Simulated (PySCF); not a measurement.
PySCF 2.14.0, HF/cc-pvtz, df: N[SiH2][C@H]1N=CO1, 12 atoms. The geometry is a generated start, not checked to be a minimum at this level.

| Property | Result |
|---|---|
| task | energy |
| method | hf |
| basis | cc-pvtz |
| two-electron scheme | density fitting |
| mf.init_guess | minao (default) |
| mf.DIIS | CDIIS (default) |
| mf.diis_space | 8 (default) |
| mf.conv_tol | 1e-09 (default) |
| basis functions | 268 |

On 4 threads, 1 BLAS thread. Build: conda-forge: OpenMP (GNU), OpenBLAS with its own threads, libcint, Libxc. Each setting ran once; only counts and results are compared.

Values of mol.max_memory tried: 8000 MB, 4000 MB, 2000 MB, 1000 MB, 500 MB, 300 MB, 200 MB.

Question: What happens as the memory setting falls?

Answer: It runs down to 200 MB, the lowest tried, with the same result. At 8000 MB: fitted integrals in memory. From 300 MB down: fitted integrals in a file.

```tsv
mol.max_memory	path	peak memory
8000 MB	fitted integrals in memory	0.50 GiB
4000 MB	fitted integrals in memory	0.50 GiB
2000 MB	fitted integrals in memory	0.50 GiB
1000 MB	fitted integrals in memory	0.50 GiB
500 MB	fitted integrals in memory	0.36 GiB
300 MB	fitted integrals in a file	0.20 GiB
200 MB	fitted integrals in a file	0.17 GiB
```

Peak memory is the kernel's count for the largest process, libraries included and scratch files not.
